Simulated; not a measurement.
Consider a (110) superlattice of 6 layers of AlAs and 6 of InP (both in the zinc blende type), in-plane lattice that of Ge; the cell holds Al6As6In6P6; the substrate's cell, relaxed on its own mesh, departs from cubic by 0.3 %. Offsets are the edge of InP less that of AlAs.

Values marked by level come from PBE (plane waves to 420 eV, PAW); HSE06 (plane waves to 420 eV, PAW). Geometries and values that name no level are of the first. Scalar-relativistic, without spin–orbit coupling; PBE gaps are too small against experiment. Its k-point mesh 6×4×1, Fermi–Dirac width 0.01 eV. HSE06 ran on meshes of its own (5×4×5); its edges and gaps are taken over the mesh and over extra points off it, mostly where PBE has its edges.

Q: Predict its period, gap and band alignment.

A: The period comes out as 25.04 Å and the in-plane lattice vector is 4.078 Å. The strain of bulk AlAs held on this lattice, in plane and along the normal is +0.66 and +0.39 %, then -0.26 % and the strain of bulk InP held on this lattice, in plane and along the normal comes out as -3.23 and -3.50 %, then +2.58 %. The PBE gap of the superlattice over the mesh and listed points off it comes out as 0.93 eV. The valence offset, InP less AlAs (PBE) is +0.26 eV, the conduction offset, InP less AlAs (PBE) comes out as -0.74 eV and the alignment (PBE) comes out as type I (straddling). The valence offset, InP less AlAs (HSE06 edges on the PBE line-up) is +0.28 eV, the conduction offset, InP less AlAs (HSE06 edges on the PBE line-up) is -0.59 eV and the alignment (HSE06 edges on the PBE line-up) comes out as type I (straddling).
